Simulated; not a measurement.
```xyz
28
Lattice="4.3699 0.0000 0.0000 0.0000 6.1800 0.0000 0.0000 0.0000 28.9072" Properties=species:S:1:pos:R:3 pbc="T T T"
Zn     0.0000     0.0992    -0.0064
Se     2.1850     1.5342    -0.0395
Zn     2.1850     3.1610     1.8963
Se     0.0000     4.6378     1.9059
Zn     0.0000     0.0600     3.8521
Se     2.1850     1.5480     3.8425
Zn     2.1850     3.1464     5.7954
Se     0.0000     4.6357     5.7954
Zn     0.0000     0.0600     7.7387
Se     2.1850     1.5480     7.7482
Zn     2.1850     3.1610     9.6945
Se     0.0000     4.6378     9.6849
Zn     0.0000     0.0992    11.5972
Se     2.1850     1.5342    11.6303
Zn     2.1850     3.0275    13.6460
Te     0.0000     4.6098    13.7006
Zn     0.0000    -0.0384    15.8910
Te     2.1850     1.5146    15.8678
Zn     2.1850     3.0564    18.0577
Te     0.0000     4.6012    18.0713
Zn     0.0000    -0.0293    20.2490
Te     2.1850     1.5149    20.2490
Zn     2.1850     3.0564    22.4403
Te     0.0000     4.6012    22.4267
Zn     0.0000    -0.0384    24.6070
Te     2.1850     1.5146    24.6303
Zn     2.1850     3.0275    26.8520
Te     0.0000     4.6098    26.7975
```

Method: PBE (plane waves to 420 eV, PAW). Spin–orbit coupling is left out; with elements this heavy it can move edges by tenths of an eV. Its k-point mesh 6×4×1, Fermi–Dirac width 0.01 eV.

Task: This cell holds two materials in layers. Name them, and give its gap.

Result: A (110) superlattice of 7 layers of ZnSe and 7 of ZnTe (both in the zinc blende type), in-plane lattice that of ZnTe; the cell holds Zn14Se7Te7.
* **PBE gap of the superlattice over the mesh and listed points off it**: 0.42 eV
